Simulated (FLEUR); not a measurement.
## Converging the basis cutoff: GaAs (R3m, 2 atoms in the cell)

```
GaAs
1.0
    0.00000     2.83913     2.83913
    2.83913     0.00000     2.83913
    2.83913     2.83913     0.00000
Ga As
1 1
Direct
  0.00508   0.00508   0.00508
  0.25000   0.25000   0.25000
```

Level of theory: PBEsol, all-electron FLAPW (FLEUR), scalar-relativistic valence in FLEUR.

Base settings: Kmax = 4.5 1/bohr; GmaxXC = 22.5 1/bohr; xcFunctional = PBEs; jspins = 1; l_soc = F; mode = hist; fermiSmearingEnergy = 0.00073499 Htr; mesh (inpgen div1-3) = 3 3 3; inpgen gamma flag = false; Gmax = 22.5 1/bohr.

Moved along: Gmax, GmaxXC.

The second cell is the first with its lattice scaled by 0.98.

The mesh stays at the base's, so the ladder's end is converged at best in this setting alone.

Only quantities that move along the ladder and can be compared are tabulated; the gap is left out on so coarse a mesh.

The starting cell has typed, rounded lattice constants, without a prior relaxation at this level. Its lattice was rescaled by up to half a per cent. One atom was moved a little off its site on purpose. Values depend on the basis (sphere radii, cutoffs, local orbitals), which need not be converged.

Steps (Kmax): 2.66 1/bohr; 2.85 1/bohr; 3.02 1/bohr; 3.18 1/bohr; 3.34 1/bohr; 3.49 1/bohr; 3.76 1/bohr; 4.02 1/bohr; 4.27 1/bohr; 4.5 1/bohr; 4.72 1/bohr; 4.93 1/bohr; 5.23 1/bohr; 5.51 1/bohr; 5.95 1/bohr.

Q: What is the coarsest Kmax that holds the free energy within 2 meV/atom of the last step, with all finer ones?

A: 5.23 1/bohr; the step before is off by 2.9 meV/atom.

Q: What is the coarsest Kmax that holds the energy of the compressed cell less the first within 1 meV/atom of the last step, with all finer ones?

A: 4.27 1/bohr; the step before is off by 2.2 meV/atom.

Q: What is the coarsest Kmax that holds the forces within 0.01 eV/Å of the last step, with all finer ones?

A: 3.76 1/bohr; the step before is off by 0.021 eV/Å.

```tsv
Kmax	free energy less the last step's (meV/atom)	energy of the compressed cell less the first (meV/atom)	largest difference of a force vector from the last step's (eV/Å)
2.66 1/bohr	2272.70	174.38	0.069
2.85 1/bohr	1471.69	-23.08	0.019
3.02 1/bohr	999.09	-29.90	0.019
3.18 1/bohr	628.50	30.59	0.011
3.34 1/bohr	426.44	7.76	0.016
3.49 1/bohr	280.62	9.86	0.021
3.76 1/bohr	117.52	25.98	0.004
4.02 1/bohr	53.23	26.34	0.003
4.27 1/bohr	25.26	23.42	0.003
4.5 1/bohr	11.61	24.49	0.003
4.72 1/bohr	5.76	24.39	0.002
4.93 1/bohr	2.86	24.01	0.001
5.23 1/bohr	0.98	24.20	0.000
5.51 1/bohr	0.32	24.18	0.000
5.95 1/bohr	0.00	24.14	0.000
```

The energy difference between the two cells stays within 1 meV/atom of the last step's from 4.27 1/bohr on, the total only from 5.23 1/bohr on: much of the error is common to both cells and cancels.
